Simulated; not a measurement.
# A constructed model of the (111)A surface of zinc-blende ZnSe (in the relaxation 3 O–Zn bonds formed; 1 O–Se bonds broke), Zn-terminated, 2x2 O adatom at T4 (bottom of the slab: 2 H on 4 bottom sites)

Calculation: PBE (plane waves to 420 eV, PAW).

Model: 35-atom slab, 13.5 Å thick at the start with caps and adatoms (thin: gaps and levels are the slab's own), 3x3x1 mesh, Fermi-Dirac 0.025 eV, dipole correction, 8 atoms held, the rest relaxed; held to the start's symmetry, so lower structures may exist; no spin, no spin-orbit, no U. In PBE it lies 0.12 eV a 1x1 cell over the lowest computed structure of the same composition (2x2 O adatom at H3).

* **gap of the slab on its k-mesh**: 0.71 eV
* **highest filled level below the top vacuum level**: 5.32 eV
* **energy released by relaxation**: 3.56 eV
* **cost**: very roughly 16 core-minutes
